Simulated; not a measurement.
Band structure of Hf (P1, 4 atoms in the cell).

```
CELL_PARAMETERS angstrom
      3.18216     0.00000     0.00000
     -1.59108     2.75583     0.00000
      0.00000     0.00000    10.23863
ATOMIC_POSITIONS crystal
  Hf 0.01086 0.00231 0.99253
  Hf 0.00081 0.00242 0.49747
  Hf 0.33778 0.67022 0.25433
  Hf 0.65055 0.32505 0.75568
```

Method: PBE, PAW files (plane waves).

Settings: basis.ecutwfc = 420 eV; kpoints.mp_grid.grid = 7 7 2; hamiltonian.xc = pbe; hamiltonian.pseudopotentials = {kind: paw} (the program's default PAW files); scf.occupations.method = fermi_dirac; scf.occupations.width = 0.05 eV; kpoints.band_path.npoints = 8.

The starting cell was generated: these elements placed on a structure prototype, without a prior relaxation; it need not be a known phase or ordering of this composition. Its atoms were displaced at random from the sites of space group no. 194. Spin-orbit coupling is off.

Levels in eV from the Fermi level, bands 49 to 56:
| point | 49 | 50 | 51 | 52 | 53 | 54 | 55 | 56 |
|---|---|---|---|---|---|---|---|---|
| Γ | -0.30 | 0.43 | 0.54 | 0.98 | 0.99 | 1.09 | 1.11 | 1.48 |
| M | -1.65 | -1.58 | -1.20 | -0.27 | 0.05 | 0.94 | 1.22 | 1.42 |
| K | -1.68 | -1.66 | -1.34 | -1.29 | -0.20 | -0.02 | 0.00 | 0.39 |
| A | -0.13 | -0.01 | 0.94 | 1.12 | 1.14 | 1.15 | 1.18 | 1.20 |
| L | -1.93 | -1.86 | -0.30 | -0.26 | 0.68 | 0.76 | 1.37 | 1.41 |
| H | -1.56 | -1.56 | -1.33 | -1.29 | 0.00 | 0.04 | 0.07 | 0.12 |

Bands cross the Fermi level along this path, so the cell is metallic at this level.

Keys are those of the program.
